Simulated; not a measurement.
How the volume per atom of theta Al2O3 (model structure) moves with the method

No measured value is used here.

```json
[
 {"level (code)": "LDA", "value (Å³/atom)": "9.16"},
 {"level (code)": "PBE", "value (Å³/atom)": "9.66"},
 {"level (code)": "PBEsol", "value (Å³/atom)": "9.42"},
 {"level (code)": "r²SCAN", "value (Å³/atom)": "[?]"}
]
```

Task: Complete the blanks.

Result: 
- r²SCAN, value (Å³/atom): 9.36

The program's density-functional and Hartree–Fock values are scalar-relativistic unless marked +SOC, with PAW data made under PBE.

A model structure was made by putting elements into a prototype or built by hand; it is no filed structure, need not be a known phase, and can be a saddle point held by its symmetry.
